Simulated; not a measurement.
A 95-atom cell of Y on the Zr site + O vacancy in polar orthorhombic ZrO2, charge 0, off equilibrium (a step of a relaxation). Calculation: PBE, PAW (plane waves to 420 eV). 2×2×2 shifted k-points, spin-polarised from a moment of 1 μB. The relaxation began from the geometry relaxed at the charge before, with small random moves.

```
95
Lattice="10.648 0.000 0.000 0.000 10.196 0.000 0.000 0.000 10.256" Properties=species:S:1:pos:R:3 pbc="T T T"
Y      0.129     1.337     1.380
Zr     2.491     1.340     3.913
Zr     2.806     3.719     1.311
Zr     5.143     3.740     3.899
O      0.791     0.292     3.300
O      1.274     2.795     0.025
O      1.454     2.735     2.648
O      1.914     0.244     0.521
O      3.373     4.763     3.148
O      3.883     2.342     0.056
O      4.120     2.364     2.617
O      4.589     4.750     0.572
Zr     0.156     1.337     6.458
Zr     2.460     1.359     9.018
Zr     2.815     3.730     6.459
Zr     5.152     3.719     9.013
O      0.700     0.351     8.297
O      1.206     2.728     5.198
O      1.444     2.726     7.738
O      1.971     0.349     5.779
O      3.378     4.758     8.284
O      3.874     2.374     5.192
O      4.113     2.369     7.742
O      4.595     4.765     5.721
Zr     0.150     6.465     1.351
Zr     2.501     6.454     3.885
Zr     2.843     8.849     1.321
Zr     5.153     8.835     3.907
O      0.710     5.447     3.153
O      1.153     7.803     0.043
O      1.438     7.841     2.614
O      1.946     5.451     0.608
O      3.433     9.876     3.132
O      3.834     7.478     0.059
O      4.106     7.456     2.631
O      4.627     9.862     0.584
Zr     0.174     6.437     6.435
Zr     2.489     6.435     9.041
Zr     2.846     8.850     6.469
Zr     5.159     8.845     9.019
O      0.726     5.418     8.258
O      1.213     7.820     5.182
O      1.448     7.827     7.743
O      1.934     5.423     5.702
O      3.400     9.857     8.279
O      3.865     7.466     5.188
O      4.118     7.460     7.756
O      4.605     9.870     5.696
Zr     5.483     1.366     1.326
Zr     7.829     1.377     3.870
Zr     8.146     3.744     1.343
Zr    10.485     3.750     3.912
O      6.119     0.282     3.089
O      6.527     2.712     0.049
O      6.755     2.721     2.608
O      7.340     0.317     0.538
O      8.705     4.802     3.146
O      9.166     2.421     0.040
O      9.362     2.466     2.674
O      9.898     4.837     0.546
Zr     5.493     1.359     6.456
Zr     7.846     1.358     9.009
Zr     8.149     3.734     6.468
Zr    10.486     3.745     9.020
O      6.066     0.318     8.245
O      6.533     2.719     5.170
O      6.771     2.724     7.736
O      7.265     0.315     5.661
O      8.698     4.765     8.271
O      9.196     2.363     5.207
O      9.438     2.376     7.752
O      9.913     4.773     5.704
Zr     5.450     6.418     1.343
Zr     7.819     6.431     3.924
Zr     8.032     8.808     1.387
Zr    10.491     8.815     3.897
O      6.035     5.409     3.150
O      6.466     7.802     0.086
O      6.746     7.804     2.669
O      7.264     5.457     0.603
O      8.820     9.957     2.985
O      9.157     7.660     0.038
O      9.399     7.460     2.615
Zr     5.481     6.443     6.475
Zr     7.810     6.438     9.048
Zr     8.133     8.844     6.469
Zr    10.498     8.765     8.939
O      6.050     5.422     8.295
O      6.512     7.822     5.224
O      6.789     7.814     7.783
O      7.257     5.419     5.718
O      8.732     9.868     8.245
O      9.179     7.475     5.184
O      9.434     7.418     7.736
O      9.920     9.848     5.705
```

Which atoms (counted from 1) feel the largest forces, and how much energy is released by the end of this relaxation?


```csv
atom,Fx,Fy,Fz,size (eV/Å)
Zr87,0.10,0.26,-0.09,0.29
O17,-0.13,-0.21,0.08,0.26
Zr14,0.21,-0.05,0.05,0.22
Zr2,0.13,0.18,0.01,0.22
Zr27,-0.14,-0.06,0.14,0.21
Zr51,-0.13,0.14,-0.08,0.20
```
Relaxation lowers the energy by 0.051 eV.
